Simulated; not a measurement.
Native point defects in metastable zinc-blende AlN, Al-rich limit (Δμ(Al) = 0.00 eV, Δμ(N) = -2.69 eV), Fermi level 0.30 eV above the valence-band maximum.

These are PBE, PAW (plane waves to 420 eV) values and carry that method's errors. Details: 64-site cell; 2×2×2 shifted k-points; host gap 3.31 eV; charged states image-corrected; corrections pass 1 eV, so highly charged states may be off by several tenths; flagged in the runs: for some of the defects a doubtful potential alignment, a strain field that reaches the edge of the cell.

| defect | charge | E_f at the VBM (eV) |
|---|---|---|
| Al interstitial [void with 4N nearest] | +3 | -0.73 |
| N interstitial started as a split pair with N | +2 | 5.84 |
| N interstitial started as a split pair with N | +1 | 6.04 |
| N interstitial started as a split pair with N | 0 | 7.59 |
| N interstitial started as a split pair with N | −1 | 9.77 |
| N interstitial [void with 4N nearest] | +2 | 5.85 |
| N interstitial [void with 4N nearest] | +1 | 6.03 |
| N interstitial [void with 4N nearest] | 0 | 7.59 |
| N interstitial [void with 4N nearest] | −1 | 9.76 |

The N interstitial started in the void relaxes to a split N–N pair too, so the two N entries are one defect reached from two starts, and their differences of about 0.01 eV mean nothing.

Problem. Which of these defects is cheapest at this Fermi level, each in its lowest charge state (E_f = E_f(VBM) + q E_F)?

Solution. Al interstitial [void with 4N nearest]: q = +3, -0.73 + (+3)(0.3) = 0.17 eV; N interstitial [void with 4N nearest]: q = +1, 6.03 + (+1)(0.3) = 6.33 eV; N interstitial started as a split pair with N: q = +1, 6.04 + (+1)(0.3) = 6.34 eV. Not listed: Al vacancy, N vacancy, N vacancy (broken-bond start). The cheapest of those listed is Al interstitial [void with 4N nearest].
